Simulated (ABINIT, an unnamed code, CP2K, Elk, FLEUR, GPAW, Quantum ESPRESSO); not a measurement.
# One structure in several programs: LuN (Fm-3m, 2 atoms in the cell)

Self-consistent single point, at a second geometry (lattice scaled by 0.98). First geometry:

```xyz
2
Lattice="0.0000 2.3908 2.3908 2.3908 0.0000 2.3908 2.3908 2.3908 0.0000" Properties=species:S:1:pos:R:3 pbc="T T T"
Lu     0.0000     0.0000     0.0000
N      2.3908     2.3908     2.3908
```

Shared settings, as the unnamed code writes them: kpoints.mp_grid.grid = 8 8 8; scf.occupations.method = fermi_dirac; scf.occupations.width = 0.05 eV. Potentials and cutoffs stand in the table.

| code | model | ΔF from the first geometry (meV/atom) | cutoff |
|---|---|---|---|
| ABINIT | LDA (PW92), PAW (JTH v2.0 LDA PAW) | -27.3 | 26 Ha |
| GPAW | LDA (Perdew-Wang 92), GPAW PAW datasets LDA (gpaw-data 1.0.1) | -41.1 | 950 eV |
| Elk | LDA (PW92), all-electron FP-LAPW, Elk's shipped species files, APW+lo basis with extra local orbitals | -48.1 | rgkmax 8 |
| unnamed code | LDA (PW92), PAW files made with PBE | -44.2 | default |
| FLEUR | LDA (Vosko-Wilk-Nusair), all-electron FLAPW (FLEUR), scalar-relativistic valence | -41.5 | Kmax 4 1/bohr |
| Quantum ESPRESSO | LDA (PZ), PSlibrary PAW (LDA) pseudopotentials | -59.6 | 50 Ry |
| CP2K | LDA (Pade form), GPW, DZVP-MOLOPT-SR-GTH basis, GTH-PADE potentials (GTH_POTENTIALS) | -48.7 | grid 500 Ry |

No clean gap comes from ABINIT, GPAW, Elk, the unnamed code, Quantum ESPRESSO and CP2K: levels at the Fermi energy touch, overlap or are partly filled at this smearing.

On the unnamed code's run: spin-orbit coupling is off.

The spread over the programs that give each value: ΔF from the first geometry within 32.3 meV/atom.

CP2K uses small atom-centred bases, whose incompleteness enters pressures, forces and empty levels differently from a plane-wave cutoff. Elk and FLEUR treat all electrons, but the usual bases taken here (sphere radii, linearisation, local orbitals, empty states) were not tested for convergence, so the values are no reference for the others. The same LDA comes in different parametrisations, which differ slightly.

The starting cell comes from a database of computed structures (which also holds hypothetical and non-ambient phases and stackings), without a prior relaxation at this level. Its lattice was rescaled by a random factor within 2.5 % of one. For this run, on top of that: lattice scaled by 0.98.

Keys are those of the unnamed code.
